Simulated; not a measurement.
```
CELL_PARAMETERS angstrom
      3.88801     0.00000     0.00000
      0.00000     6.38198     0.00000
      0.00000     0.00000    27.92710
ATOMIC_POSITIONS crystal
  Al 0.00000 0.00346 0.00256
  P  0.00000 0.37224 0.00038
  Al 0.50000 0.49194 0.04056
  P  0.50000 0.86771 0.04031
  Al 0.50000 0.99436 0.12086
  P  0.50000 0.36901 0.12120
  Al 0.00000 0.49363 0.16131
  P  0.00000 0.86861 0.16089
  Al 0.00000 0.99363 0.24130
  P  0.00000 0.36861 0.24173
  Al 0.50000 0.49436 0.28175
  P  0.50000 0.86901 0.28142
  Al 0.50000 0.99194 0.36206
  P  0.50000 0.36771 0.36231
  Al 0.00000 0.50346 0.40006
  P  0.00000 0.87224 0.40223
  Zn 0.00000 0.98757 0.48174
  Se 0.00000 0.37839 0.48344
  Zn 0.50000 0.50990 0.52830
  Se 0.50000 0.88876 0.53098
  Zn 0.50000 0.00437 0.61521
  Se 0.50000 0.38578 0.61198
  Zn 0.00000 0.50577 0.65746
  Se 0.00000 0.88652 0.66095
  Zn 0.00000 0.00577 0.74516
  Se 0.00000 0.38652 0.74167
  Zn 0.50000 0.50437 0.78740
  Se 0.50000 0.88578 0.79064
  Zn 0.50000 0.00990 0.87432
  Se 0.50000 0.38876 0.87163
  Zn 0.00000 0.48757 0.92088
  Se 0.00000 0.87839 0.91918
```

Levels used, each named beside its values: PBE (plane waves to 420 eV, PAW); HSE06 (plane waves to 420 eV, PAW). Geometries and values that name no level are of the first. No spin–orbit coupling; PBE gaps are too small against experiment. Its k-point mesh 6×4×1, Fermi–Dirac width 0.01 eV. HSE06 ran on meshes of its own (4×3×1, 5×3×3); its edges and gaps are taken over the mesh and over extra points off it, mostly where PBE has its edges.

This cell holds two materials in layers. Name them, and give its gap and band alignment.

A (10-10) superlattice of 4 layers of AlP and 4 of ZnSe (both in the wurtzite type), in-plane lattice that of AlP; the cell holds Al8P8Zn8Se8 (AlP and ZnSe held in this type, which need not be the stable form). Offsets are the edge of ZnSe less that of AlP.
- strain of bulk ZnSe held on this lattice, in plane and along the normal = -3.95 and -3.98 %, then +3.38 %
- PBE gap of the superlattice over the mesh and listed points off it = 1.80 eV
- HSE06 gap of the superlattice over the mesh and listed points off it = 2.80 eV
- valence offset, ZnSe less AlP (PBE) = +0.09 eV
- valence offset, ZnSe less AlP (HSE06 edges on the PBE line-up) = -0.08 eV
